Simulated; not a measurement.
A structure of fcc Rh (0 0 1) on zinc-blende ZnS (0 0 1) (film strained to the substrate, started from cuts of the bulks and a machine-learned relaxation; slabs S6Zn5 and Rh12, which can lie off the formulas) off equilibrium:

```yaml
crystal:
  lattice:
    - [3.84919, 0.00000, -0.01219]
    - [0.00000, 3.84919, 0.02486]
    - [-0.08860, 1.14351, 26.73850]
  atoms:
    - { symbol: S, position: [0.98257, 0.49639, 0.13284] }
    - { symbol: S, position: [0.37196, 0.04906, 0.03315] }
    - { symbol: S, position: [0.99135, 0.41888, 0.33902] }
    - { symbol: S, position: [0.48739, 0.95426, 0.23607] }
    - { symbol: S, position: [0.98326, 0.34289, 0.54308] }
    - { symbol: S, position: [0.49064, 0.89113, 0.44149] }
    - { symbol: Zn, position: [0.98414, 0.97557, 0.18390] }
    - { symbol: Zn, position: [0.49255, 0.52615, 0.07843] }
    - { symbol: Zn, position: [0.99137, 0.90212, 0.39057] }
    - { symbol: Zn, position: [0.49066, 0.43471, 0.28733] }
    - { symbol: Zn, position: [0.48302, 0.37777, 0.49457] }
    - { symbol: Rh, position: [0.09824, 0.41500, 0.67801] }
    - { symbol: Rh, position: [0.59685, 0.91509, 0.67807] }
    - { symbol: Rh, position: [0.59429, 0.44101, 0.60656] }
    - { symbol: Rh, position: [0.09757, 0.92045, 0.60411] }
    - { symbol: Rh, position: [0.10429, 0.36354, 0.82149] }
    - { symbol: Rh, position: [0.60771, 0.86241, 0.82171] }
    - { symbol: Rh, position: [0.60056, 0.38835, 0.75010] }
    - { symbol: Rh, position: [0.10165, 0.88809, 0.74985] }
    - { symbol: Rh, position: [0.10594, 0.31356, 0.96486] }
    - { symbol: Rh, position: [0.62224, 0.80395, 0.96650] }
    - { symbol: Rh, position: [0.60764, 0.33497, 0.89360] }
    - { symbol: Rh, position: [0.11411, 0.83743, 0.89354] }
```

Computed with PBE (plane waves to 420 eV, PAW). No spin–orbit coupling; the runs are not spin-polarised. Its k-point mesh 8×8×1, Fermi–Dirac width 0.05 eV.

**Question.** What forces act on the atoms (eV/Å, in the order given), and what is the pressure?

**Answer.** 
| atom | Fx | Fy | Fz |
|---|---|---|---|
| S1 | -0.054 | 0.018 | -0.156 |
| S2 | 0.020 | -0.047 | 0.161 |
| S3 | -0.008 | 0.030 | 0.054 |
| S4 | -0.040 | 0.003 | -0.024 |
| S5 | 0.286 | 0.372 | 0.437 |
| S6 | -0.039 | -0.015 | 0.292 |
| Zn7 | -0.019 | 0.036 | 0.045 |
| Zn8 | 0.066 | -0.024 | 0.515 |
| Zn9 | -0.027 | -0.010 | -0.150 |
| Zn10 | -0.023 | 0.032 | -0.036 |
| Zn11 | 0.048 | 0.019 | -0.601 |
| Rh12 | 0.148 | -0.074 | -0.306 |
| Rh13 | -0.020 | -0.108 | 0.078 |
| Rh14 | -0.317 | -0.148 | 0.416 |
| Rh15 | 0.052 | -0.019 | 0.100 |
| Rh16 | -0.072 | 0.067 | 0.210 |
| Rh17 | 0.057 | -0.144 | 0.123 |
| Rh18 | -0.100 | 0.012 | -0.218 |
| Rh19 | 0.055 | -0.088 | -0.100 |
| Rh20 | -0.074 | 0.113 | -0.389 |
| Rh21 | 0.133 | -0.061 | -0.504 |
| Rh22 | 0.152 | 0.164 | 0.028 |
| Rh23 | -0.226 | -0.129 | 0.027 |

Pressure: -1.41 GPa.
